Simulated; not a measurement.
**Short convergence ladders for CsVN2 (Fd-3m, 8 atoms in the cell)**

```
CELL_PARAMETERS angstrom
      0.00000     4.19280     4.19280
      4.19280     0.00000     4.19280
      4.19280     4.19280     0.00000
ATOMIC_POSITIONS crystal
  Cs 0.25000 0.25000 0.25000
  Cs 0.00000 0.00000 0.00000
  V  0.75000 0.75000 0.75000
  V  0.50000 0.50000 0.50000
  N  0.62500 0.62500 0.62500
  N  0.12500 0.62500 0.62500
  N  0.62500 0.62500 0.12500
  N  0.62500 0.12500 0.62500
```

Base method: LDA (PW92), default PAW files made with PBE (plane waves).

Base settings: basis.ecutwfc = 420 eV; kpoints.mp_grid.grid = 5 5 5; hamiltonian.xc = lda; hamiltonian.pseudopotentials = {kind: paw} (the program's default PAW files); scf.occupations.method = fixed.

The count of work is k-points × plane waves × bands × iterations; it is no time. Core times come from one kind of shared machine, to one figure; runs under 30 s give none.

**Zone-centre phonons against the cutoff**

In this ladder: phonons.method = dfpt; phonons.dielectric = true; phonons.rigid_motions = translations.

The mesh stays at the base's, so the ladder's end is converged at best in this setting alone.

Frequencies are those of the unrelaxed cell, without the LO-TO term of polar crystals.

Only quantities that move along the ladder and can be compared are tabulated.

ε∞ and Born charges come from denser meshes that the program picks itself.

| basis.ecutwfc | highest zone-centre frequency (cm⁻¹) | lowest optical frequency (cm⁻¹) | largest Born charge (mean of the diagonal) (e) | mean ε∞ | core time / last (rough) |
|---|---|---|---|---|---|
| 210 eV | 1051.0 | -30.9 | 10.835 | 18.392 | 0.5 |
| 295 eV | 984.1 | 66.9 | 10.781 | 17.269 | 0.6 |
| 420 eV | 965.8 | 67.2 | 10.627 | 17.081 | 0.9 |
| 505 eV | 965.9 | 67.3 | 10.625 | 17.078 | 1 |

Coarsest basis.ecutwfc that holds the highest zone-centre frequency within 1 cm⁻¹ of the last step, with all finer ones: 420 eV; the step before is off by 18 cm⁻¹.

Coarsest basis.ecutwfc that holds the lowest optical frequency within 10 cm⁻¹ of the last step, with all finer ones: 295 eV; the step before is off by 98 cm⁻¹.

Coarsest basis.ecutwfc that holds the largest Born charge (mean of the diagonal) within 0.005 e of the last step, with all finer ones: 420 eV; the step before is off by 0.16 e.

**The force threshold of a relaxation**

On CsVN2 (R3m, 8 atoms in the cell): one atom moved by 0.15 angstrom.

In this ladder: relax = atoms.

The largest force left is the length of an atom's whole force vector; in the run at 0.2 eV/Å it ends above the threshold's figure.

The mesh stays at the base's, so the ladder's end is converged at best in this setting alone.

Only quantities that move along the ladder and can be compared are tabulated.

```csv
relax.f_tol,free energy less the last step's (meV/atom),largest force left (eV/Å),relaxation steps
0.2 eV/Å,2.86,0.3068,2
0.1 eV/Å,0.18,0.0655,2
0.05 eV/Å,0.18,0.0655,2
0.03 eV/Å,0.02,0.0183,3
0.02 eV/Å,0.02,0.0183,3
0.005 eV/Å,0.00,0.0012,4
0.001 eV/Å,0.00,0.0004,6
```

Coarsest relax.f_tol that holds the largest force left within 0.005 eV/Å of the last step, with all finer ones: 0.005 eV/Å; the step before is off by 0.018 eV/Å.

Coarsest relax.f_tol that holds the free energy within 0.5 meV/atom of the last step, with all finer ones: 0.1 eV/Å; the step before is off by 2.9 meV/atom.

**The size of the supercell around a displaced atom**

On CsVN2 (Fd-3m, 8 atoms in the cell), and larger cells.

In this ladder: scf.occupations.method = fermi_dirac; scf.occupations.width = 0.05 eV.

Steps: 1 x 1 x 1 supercell, one N atom moved by 0.02 angstrom along z; 2 x 1 x 1 supercell, one N atom moved by 0.02 angstrom along z; and so on, with the mesh thinned in proportion.

Only quantities that move along the ladder and can be compared are tabulated.

```csv
atoms,largest change of a force by the displacement (eV/Å),count of work / last
8,0.2019,0.054
16,0.2370,0.21
64,0.3048,1.0
```

Smallest size that holds the largest change of a force by the displacement within 0.005 eV/Å: not settled: the last two steps still differ by 0.068 eV/Å, over half the tolerance, so the ladder does not show it.

On the base run: the starting cell comes from a database of computed structures (which also holds hypothetical and non-ambient phases and stackings), without a prior relaxation at this level. Its lattice was rescaled by up to half a per cent. In the base run, with a pressure of about -7 GPa the cell is away from its equilibrium volume at this level.

Keys are those of the program.
